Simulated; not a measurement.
## wurtzite BeO: the defect Al on the Be site

All values below come from PBE, PAW (plane waves to 420 eV). Cell: 96 sites, 3×2×2; final energies on a 2×2×2 shifted mesh. Site at the start: the Be site. Energies of charged states are corrected for periodic images (point charge plus alignment at distant sites). Dielectric constants: PBE linear response of the host. Finite-size and sampling errors can reach tenths of an eV here.  Spin–orbit coupling is left out. Each state is the lowest found from its start.

```tsv
charge	moment (μB)	largest move off a lattice site (Å)	image correction with alignment (eV)
+1	not spin-polarised	0.11	0.43
0	1.0	0.24	0.00
−1	not spin-polarised	0.38	0.11
```

Transition levels above the valence-band maximum: ε(+1/0) = 6.57 eV; ε(0/−1) = 6.35 eV. On the lower envelope of the bound states, inside the gap: (+1/−1) at 6.46 eV; the others aren't thermodynamic.

Flagged in the runs: a doubtful potential alignment, a host whose relaxation on this sampling wasn't shown to rest, a strain field that reaches the edge of the cell.
